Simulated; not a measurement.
ZnSe under load (space group P6_3mc), PBEsol with spin-orbit coupling, rigid bands. Condition of this run: uniaxial stress zz = -2 GPa (compression positive) (the target of the relaxation). Band gap 1.04 eV, N_c = 7.60e17 cm⁻³ and N_v = 9.74e18 cm⁻³ at 300 K, conductivity masses along y (a = (3.96, 0.00, 0.00) Å; b = (-1.98, 3.43, 0.00) Å; c = (0.00, 0.00, 6.66) Å) of 0.106 mₑ (electrons) and 0.440 mₑ (holes). Take k_BT = 0.02585 eV.

Task: What thermal injection velocity √(2k_BT/πm) limits a ballistic channel along the direction named?

Result: 1.65e7 cm/s for electrons and 8.11e6 cm/s for holes, a ratio of √(m_h/m_e) = 2.04, for dilute carriers.

Task: Find the intrinsic carrier density and the intrinsic Fermi level.

Result: n_i = √(N_c N_v) exp(−E_g/2k_BT) = 2.72e18 × exp(−20.11) = 5.0e9 cm⁻³. The level lies (k_BT/2) ln(N_v/N_c) = 33 meV from mid-gap (positive towards the conduction band). Each 0.1 eV added to the gap lowers n_i by a factor of 6.9.

Task: What built-in voltage has an abrupt junction with N_A = 1e16 and N_D = 1e17 cm⁻³, all dopants ionised?

Result: V_bi = E_g/e − (k_BT/e) ln(N_c N_v/(N_A N_D)) = 1.04 − 0.02585 × 8.91 = 0.81 V, for the computed gap.

Rigid bands with the computed gap; masses take one relaxation time for all states. PBEsol puts the gap of ZnSe far below the measured one, so n_i here is many orders of magnitude too high and V_bi much too low for the real material.
